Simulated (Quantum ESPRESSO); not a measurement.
Output of a Quantum ESPRESSO run (abridged):

```
     G-vector sticks info
     --------------------
     sticks:   dense  smooth     PW     G-vecs:    dense   smooth      PW
     Sum        1201    1201    349                69007    69007   10675

     bravais-lattice index     =            6
     lattice parameter (alat)  =       6.8521  a.u.
     unit-cell volume          =     711.4959 (a.u.)^3
     number of atoms/cell      =            6
     number of atomic types    =            3
     number of electrons       =        64.00
     number of Kohn-Sham states=           38
     kinetic-energy cutoff     =      80.0000  Ry
     charge density cutoff     =     320.0000  Ry
     scf convergence threshold =      1.0E-10
     mixing beta               =       0.7000
     number of iterations used =            8  plain     mixing
     Exchange-correlation= PBESOL
                           (   1   4  10   8   0   0   0)

     crystal axes: (cart. coord. in units of alat)
               a(1) = (   1.000000   0.000000   0.000000 )
               a(2) = (   0.000000   1.000000   0.000000 )
               a(3) = (   0.000000   0.000000   2.211528 )

     reciprocal axes: (cart. coord. in units 2 pi/alat)
               b(1) = (  1.000000  0.000000  0.000000 )
               b(2) = (  0.000000  1.000000  0.000000 )
               b(3) = (  0.000000  0.000000  0.452176 )

     ./Zr.upf
     Pseudo is Norm-conserving + core correction, Zval = 12.0
     Using radial grid of 1604 points,  6 beta functions with:

     ./S.upf
     Pseudo is Norm-conserving + core correction, Zval =  6.0
     Using radial grid of 1146 points,  6 beta functions with:

     ./Ge.upf
     Pseudo is Norm-conserving + core correction, Zval = 14.0
     Using radial grid of 1560 points,  6 beta functions with:

     atomic species   valence    mass     pseudopotential
     Zr               12.00    91.22400     Zr( 1.00)
     S                 6.00    32.06000     S ( 1.00)
     Ge               14.00    72.63000     Ge( 1.00)

     16 Sym. Ops., with inversion, found ( 8 have fractional translation)

   Cartesian axes

     site n.     atom                  positions (alat units)
         1        Zr     tau(   1) = (   0.0000000   0.5000000   0.6103817  )
         2        Zr     tau(   2) = (   0.5000000   0.0000000   1.6011462  )
         3        S      tau(   3) = (   0.0000000   0.5000000   1.3755703  )
         4        S      tau(   4) = (   0.5000000   0.0000000   0.8359575  )
         5        Ge     tau(   5) = (   0.0000000   0.0000000   0.0000000  )
         6        Ge     tau(   6) = (   0.5000000   0.5000000   0.0000000  )

     number of k points=    20  Marzari-Vanderbilt smearing, width (Ry)=  0.0073
                       cart. coord. in units 2pi/alat
        k(    1) = (   0.0000000   0.0000000   0.0000000), wk =   0.0185185
        k(    2) = (   0.0000000   0.0000000   0.1507254), wk =   0.0370370
        k(    3) = (   0.0000000   0.1666667   0.0000000), wk =   0.0740741
   [... 17 lines left out ...]

     Dense  grid:    69007 G-vectors     FFT dimensions: (  40,  40,  90)

     Initial potential from superposition of free atoms

     starting charge      63.9941, renormalised to      64.0000

     Self-consistent Calculation

     iteration #  1     ecut=    80.00 Ry     beta= 0.70
     Davidson diagonalization with overlap
     ethr =  1.00E-02,  avg # of iterations =  3.1

     Threshold (ethr) on eigenvalues was too large:
     Diagonalizing with lowered threshold

     Davidson diagonalization with overlap
     ethr =  2.75E-04,  avg # of iterations =  4.0

     total energy              =    -603.73701860 Ry
     estimated scf accuracy    <       0.19043645 Ry

     iteration #  2     ecut=    80.00 Ry     beta= 0.70
     Davidson diagonalization with overlap
     ethr =  2.98E-04,  avg # of iterations =  5.7

     total energy              =    -603.63933442 Ry
     estimated scf accuracy    <       1.02760572 Ry

     iteration #  3     ecut=    80.00 Ry     beta= 0.70
     Davidson diagonalization with overlap
     ethr =  2.98E-04,  avg # of iterations =  4.8

     total energy              =    -603.80990487 Ry
     estimated scf accuracy    <       0.07771480 Ry

   [... 7 blocks of this kind left out ...]

     iteration # 11     ecut=    80.00 Ry     beta= 0.70
     Davidson diagonalization with overlap
     ethr =  1.19E-12,  avg # of iterations =  5.7

     total energy              =    -603.82346170 Ry
     estimated scf accuracy    <          5.7E-10 Ry

     iteration # 12     ecut=    80.00 Ry     beta= 0.70
     Davidson diagonalization with overlap
     ethr =  8.83E-13,  avg # of iterations =  2.1

     End of self-consistent calculation

          k = 0.0000 0.0000 0.0000 (  8639 PWs)   bands (ev):

   -35.6680 -35.6661 -13.7948 -13.7382 -13.6772 -13.6772 -13.6737 -13.6737
   -10.8905 -10.7631 -10.6397 -10.6022 -10.6022 -10.5087 -10.4909 -10.4909
   -10.4431 -10.3898  -0.9030   0.5110   1.6055   8.2354   8.6863   9.9156
     9.9156  10.1411  11.3039  11.3039  11.6964  11.7442  11.7442  12.8896
    13.5989  14.5795  14.9186  15.1425  15.1769  15.1769

          k = 0.0000 0.0000 0.1507 (  8583 PWs)   bands (ev):

   -35.6678 -35.6663 -13.7873 -13.7459 -13.6794 -13.6794 -13.6716 -13.6716
   -10.8905 -10.7632 -10.6397 -10.6022 -10.6022 -10.5087 -10.4909 -10.4909
   -10.4431 -10.3898  -0.8219   0.3378   1.6866   7.7400   9.8601   9.9327
     9.9327  10.2076  11.2536  11.2536  11.4574  11.7264  11.7545  11.7545
    13.9693  14.9355  14.9876  15.1235  15.3457  15.3457

   [... 18 blocks of this kind left out ...]

     the Fermi energy is    13.8364 ev

!    total energy              =    -603.82346170 Ry
     estimated scf accuracy    <          1.4E-11 Ry
     smearing contrib. (-TS)   =       0.00019529 Ry
     internal energy E=F+TS    =    -603.82365700 Ry

     The total energy is F=E-TS. E is the sum of the following terms:
     one-electron contribution =    -240.12916253 Ry
     hartree contribution      =     161.18360090 Ry
     xc contribution           =    -139.20972558 Ry
     ewald contribution        =    -385.66836978 Ry

     convergence has been achieved in  12 iterations

     Forces acting on atoms (cartesian axes, Ry/au):

     atom    1 type  1   force =     0.00000000    0.00000000   -0.00021489
     atom    2 type  1   force =     0.00000000    0.00000000    0.00021489
     atom    3 type  2   force =     0.00000000    0.00000000   -0.00258311
     atom    4 type  2   force =     0.00000000    0.00000000    0.00258311
     atom    5 type  3   force =     0.00000000    0.00000000    0.00000000
     atom    6 type  3   force =     0.00000000    0.00000000    0.00000000

     Total force =     0.003666     Total SCF correction =     0.000014

          total   stress  (Ry/bohr**3)                   (kbar)     P=      -20.84
  -0.00013728   0.00000000   0.00000000          -20.19        0.00        0.00
   0.00000000  -0.00013728   0.00000000            0.00      -20.19        0.00
   0.00000000   0.00000000  -0.00015034            0.00        0.00      -22.12

   JOB DONE.
```

**Question.** What input produced this log?

**Answer.** Other spellings and defaults could give the same log, and not every line can be read from it. The input that was run (DFT, PBEsol, plane waves, PseudoDojo standard norm-conserving (PBESOL) pseudopotentials):

```fortran
&CONTROL
   calculation = 'scf'
   prefix = 'zrges'
   outdir = './work'
   pseudo_dir = './'
   tprnfor = .true.
   tstress = .true.
/
&SYSTEM
   ibrav = 6
   A = 3.62600000
   C = 8.01900000
   nat = 6
   ntyp = 3
   ecutwfc = 80
   occupations = 'smearing'
   smearing = 'marzari-vanderbilt'
   degauss = 0.0073499
/
&ELECTRONS
   conv_thr = 1e-10
/
ATOMIC_SPECIES
Zr    91.2240  Zr.upf
S     32.0600  S.upf
Ge    72.6300  Ge.upf
ATOMIC_POSITIONS {crystal}
Zr    0.00000000    0.50000000    0.27600000
Zr    0.50000000    0.00000000    0.72400000
S     0.00000000    0.50000000    0.62200000
S     0.50000000    0.00000000    0.37800000
Ge    0.00000000    0.00000000    0.00000000
Ge    0.50000000    0.50000000    0.00000000
K_POINTS {automatic}
6 6 3  0 0 0
```

The starting cell comes from a database of published, mostly measured structures (it also holds non-ambient and calculated ones), without a prior relaxation at this level.
